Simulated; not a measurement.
## CsCl-type HfCo

Computed with PBE-D3(BJ) (plane waves, PAW).

Numerical settings: plane-wave cutoff 520 eV, spin-polarised start, scalar-relativistic PAW data made under PBE.

Cell: relaxed at this level.

equilibrium lattice constant a: 3.135 Å

Note: the magnetic order was assumed, not searched for or taken from measurement.

Spin–orbit coupling is not included.

Computed values are for the static lattice.

It cost roughly 2.8 core-minutes of CPU time.
